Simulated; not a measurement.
# A slab of composition MgB2 (18 atoms a cell, 19.3 Å from the lowest to the highest atom), built from the crystal MgB2 of space group 191, at the in-plane lattice given

All values below come from PBE (plane waves to 420 eV, PAW).

Set-up: 18 atoms; mesh 12x12x1; 0.1 eV smearing; dipole correction on; 6 atoms held, the rest relaxed; symmetry of the start imposed; no spin, no spin-orbit, no U.

End structure:

```xyz
18
Lattice="3.0628 0.0000 0.0000 -1.5314 2.6524 0.0000 0.0000 0.0000 36.5000" Properties=species:S:1:pos:R:3 pbc="T T T"
Mg     0.0000     0.0000     9.7604
B      1.5314     0.8841     8.0000
B      0.0000     1.7683     8.0000
Mg     0.0000     0.0000    13.2813
B      1.5314     0.8841    11.5209
B      0.0000     1.7683    11.5209
Mg     0.0000     0.0000    16.7970
B      1.5314     0.8841    15.0343
B      0.0000     1.7683    15.0343
Mg     0.0000     0.0000    20.3298
B      1.5314     0.8841    18.5620
B      0.0000     1.7683    18.5620
Mg     0.0000     0.0000    23.8424
B      1.5314     0.8841    22.0929
B      0.0000     1.7683    22.0929
Mg     0.0000     0.0000    27.3393
B      1.5314     0.8841    25.6197
B      0.0000     1.7683    25.6197
```

```yaml
work_function_of_the_top_face: 4.26 eV
energy_released_by_relaxation: 0.004 eV
cost: around 4 core-minutes (rough)
```
